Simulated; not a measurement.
Pressure series in CsPbBr3

The parent structure is CsPbBr3 in the cubic perovskite structure (space group Pm-3m, No. 221; a = 5.872 Å).

Cell and atoms are relaxed at each pressure.

All numbers come from PBEsol, spin-orbit coupling left out.

| pressure (GPa) | volume per atom (Å³/atom) |
|---|---|
| -2 | 45.885 |
| -1 | 42.686 |
| 0 | 40.495 |
| 0.3 | 39.948 |
| 1.5 | 38.106 |
| 3 | 36.357 |
| 5 | 34.540 |
| 7.5 | ? |
| 10 | 31.379 |

**Question.** Fit the third-order Birch–Murnaghan form P(V) = (3B₀/2)[(V₀/V)^(7/3) − (V₀/V)^(5/3)]·[1 + (3/4)(B₀′ − 4)((V₀/V)^(2/3) − 1)] (squares taken in P) to the rows shown and predict the withheld row.

**Answer.** Least squares on the printed values gives V₀ = 40.505 Å³/atom, B₀ = 21.5 GPa, B₀′ = 4.7; this predicts 32.769 Å³/atom, and the run gives 32.786 Å³/atom, 0.017 higher.

A case with no gap was solved on a k-mesh chosen for an insulator, which is coarse for it. Load acts through the strain it causes; cell and atoms are relaxed under it. Stability against distortions was not tested. Competing high-pressure phases were not computed. All final runs are without spin polarisation. Many cubic perovskites are stable only at high temperature; tilts and polar distortions were not tested. This is not the structure that CsPbBr3 has at room temperature and ambient pressure.
